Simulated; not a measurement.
Results of r²SCAN (plane waves, PAW) for CsCl-type PdIn.

Settings: plane-wave cutoff 600 eV, 20×20×20 k mesh, Fermi–Dirac smearing of the program's default width, scalar-relativistic PAW data made under PBE.

Computed at the level's own relaxed cell.

Elastic tensor (GPa, Voigt notation, ions relaxed):

```
  153.6   121.9   121.9     0.0     0.0     0.0
  121.9   153.6   121.9     0.0     0.0     0.0
  121.9   121.9   153.6     0.0     0.0     0.0
    0.0     0.0     0.0    56.0     0.0     0.0
    0.0     0.0     0.0     0.0    56.0     0.0
    0.0     0.0     0.0     0.0     0.0    56.0
```

Problem. Work out the Voigt, Reuss and Hill averages of the bulk and shear moduli, Young's modulus and Poisson's ratio from the printed constants.

Solution. K_V = [C11 + C22 + C33 + 2(C12 + C13 + C23)]/9 = [460.8 + 2 × 365.7]/9 = 132.5 GPa. G_V = [460.8 − 365.7 + 3 × 168.0]/15 = 39.9 GPa. From the compliances S = C⁻¹, K_R = 132.5 and G_R = 27.8 GPa. Hill means: K = 132.5, G = 33.9 GPa. E = 9KG/(3K + G) = 94 GPa, ν = (3K − 2G)/(6K + 2G) = 0.38, K/G = 3.91.

The computed numbers hold no vibrational or temperature effects.
